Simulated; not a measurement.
## A self-consistent single point of WSi2 (P1, 3 atoms in the cell) with the unnamed code

Level of theory: PBE (plane waves, PAW; the unnamed code).

Input as run:

Unnamed-code input:
```yaml
# WSi2
crystal:
  lattice:
    - [-1.60500000, 1.60500000, 3.91500000]
    - [1.60500000, -1.60500000, 3.91500000]
    - [1.60500000, 1.60500000, -3.91500000]
  atoms:
    - { symbol: Si, position: [0.66829200, 0.68368900, 0.03629500] }
    - { symbol: Si, position: [0.32938900, 0.30650500, -0.05889000] }
    - { symbol: W, position: [0.00231900, 0.00980700, 0.02259500] }
basis:
  ecutwfc: 420.0
kpoints:
  mp_grid:
    grid: [8, 8, 10]
hamiltonian:
  xc: pbe
  pseudopotentials:
    kind: paw
scf:
  occupations:
    method: methfessel_paxton
    width: 0.1
output:
  forces: true
  eigenvalues: true
  stress: true
```

Log, with long lists cut:

```
Pseudopotentials: kind: paw
Pseudopotential: Si, paw, valence charge 4
Pseudopotential: W, paw, valence charge 14
Crystal: 3 atoms, lattice volume = 40.341 Å³
Basis set: ecut = 420 eV, 793 PW (Γ), exchange–correlation on 64×64×64 points (8 copies of the dense FFT grid, shifted against one another)
Bands: 15, of which v1, the nominal top of the filled ones, is band 11 counted from 1 (10 counted from 0)
Symmetry: 1 space group operations
Space group: P1 (ITA 1), of the structure as read, at distance tolerance 3.4e-5 Å
k-points: 324 of 640 (time reversal used)
Initial density: superposition of atomic densities (neutral atoms: chi_scale 0, normalization atom), corrected by the library's trained network
Initial wavefunctions: pseudopotential atomic-orbital guess
Eigensolver: davidson
Functional: x = pbe(κ = 0.804, μ = 0.2195149727645171), c = pbe(β = 0.06672455060314922)
SCF iter   1: F=—  HF=-11657.061524 eV  |F-HF|=—  |Δ(HF+E_count)|=         —  Δρ=4.46e-3  dr2=3.51e-3  ethr=1.77e-3  ⟨swp⟩=5.0  Hψ=28185  notcnv=0
all-band conjugate gradients solve this SCF's bands
preconditioner: auto → Kerker (q_TF=auto, 2.466 Å⁻¹)
SCF iter   2: F=—  HF=-11657.061554 eV  |F-HF|=—  |Δ(HF+E_count)|=   2.95e-5  S|Δr|=    0.00e0  Δρ=2.55e-3  dr2=1.26e-3  ethr=1.60e-5  ⟨swp⟩=1.0  Hψ=7452  notcnv=0
SCF iter   3: F=—  HF=-11657.061540 eV  |F-HF|=—  |Δ(HF+E_count)|=   1.37e-5  S|Δr|=    0.00e0  Δρ=2.13e-4  dr2=1.74e-5  ethr=5.74e-6  ⟨swp⟩=2.2  Hψ=7169  notcnv=0
SCF iter   4: F=—  HF=-11657.061535 eV  |F-HF|=—  |Δ(HF+E_count)|=   5.09e-6  S|Δr|=    0.00e0  Δρ=6.86e-5  dr2=2.07e-6  ethr=7.92e-8  ⟨swp⟩=2.6  Hψ=7774  notcnv=0
SCF iter   5: F=-11657.061535 eV  HF=-11657.061535 eV  |F-HF|=2.19e-8  |Δ(HF+E_count)|=   3.84e-7  S|Δr|=    0.00e0  Δρ=1.53e-5  dr2=8.68e-8  ethr=4.55e-10  ⟨swp⟩=3.2  Hψ=20551  notcnv=0
SCF 1 converged in 5 iterations: F = -11657.061535 eV  dr2 = 8.68e-8
SCF converged after 5 iterations
Stability not checked (fill_not_monotonic)
Free energy (F): -11657.061535 eV
Harris-Foulkes:  -11657.061535 eV  (|F-HF|=2.19e-8)
Internal energy: -11657.061541 eV  (E = F + TS)
E sigma→0 (E₀):  -11657.061536 eV
Entropy (-TS):   0.000006 eV (0.002 meV/atom)
Fermi energy:    16.645867 eV
Step filling:    the computed levels leave a gap of 0.0143 eV = 0.1 smearing widths
--- Per-component energies (eV) ---
  E_band       = -80.271586
  E_kinetic    = 543.496427
  E_local      = -964.589284  (includes V_loc(G=0)·N_el)
  E_nonlocal   = 51.522722
  E_hartree    = 379.841558
  E_xc         = -382.665099
  E_vxc        = -339.533184  (∫ρ·V_xc dr)
  E_paw        = -9588.597123  (= ΣΔE_a)
  E_vpaw       = -130.855003  (= ΣTr[D̂ρ^β])
  E_aug_tail   = -0.000051  (compensation charges beyond the density's cutoff)
  E_ewald      = -1696.070691
  E_smearing   = 0.000006  (= −TS)
  E_closure    = -0.000000  (closes the sum)
  Σ components = -11657.061535   (vs F -11657.061535, Δ=0.00e0)
--- Forces (eV/Å), atoms counted from 1 ---
  atom   1  Si    -0.67132962    -0.27936193     1.22677165
  atom   2  Si     1.91220283     0.95814815    -2.44364344
  atom   3  W     -1.24087539    -0.67879588     1.21685298
  max |Σ_I F_I| component: 1.88e-5 eV/Å
--- Stress (GPa, compression-positive) ---
        8.453511       2.783002      -3.911010
        2.783002      10.019381      -1.915895
       -3.911007      -1.915893      10.607972
  P = ⅓ Tr σ = 9.6936 GPa (96.936 kbar)
  The stress holds the Pulay correction. Without it, at fixed plane waves, as pw.x and ABINIT print it: P = 9.6435 GPa
--- Band table (eV; the first three rows and the last of 324) ---
  k-point 0: bands = ["-56.9772", "-21.3511", "-21.3093", "-21.2117", "2.7026", "9.6413", "12.9896", "13.0944", "14.0360", "14.2216", "17.1045", "19.0717", "19.3123", "20.0254", "20.2349"]
  k-point 1: bands = ["-56.9757", "-21.3671", "-21.3276", "-21.2135", "3.0337", "9.9174", "12.2492", "13.1289", "13.4472", "14.9259", "15.6417", "19.2104", "19.5829", "19.9187", "20.7575"]
  k-point 2: bands = ["-56.9718", "-21.4121", "-21.3751", "-21.2123", "3.9670", "10.4533", "11.5833", "12.1099", "13.3807", "13.6385", "15.3651", "19.3461", "20.1128", "20.4255", "20.9077"]
  k-point 323: bands = ["-56.9771", "-21.3569", "-21.3109", "-21.2232", "5.1629", "5.3493", "12.6204", "14.5008", "15.8724", "16.2017", "16.2897", "16.3444", "17.3972", "21.1999", "21.5462"]
```

The run converged in 5 iterations.

The starting cell has typed, rounded lattice constants, without a prior relaxation at this level. Its atoms were displaced at random from the sites of space group no. 139. Spin-orbit coupling is off. Spin polarisation is off. With a pressure of about 10 GPa the cell is away from its equilibrium volume at this level. Forces in this geometry exceed 1 eV/Å. The unnamed code's pressure includes its estimate of the finite-basis (Pulay) stress.
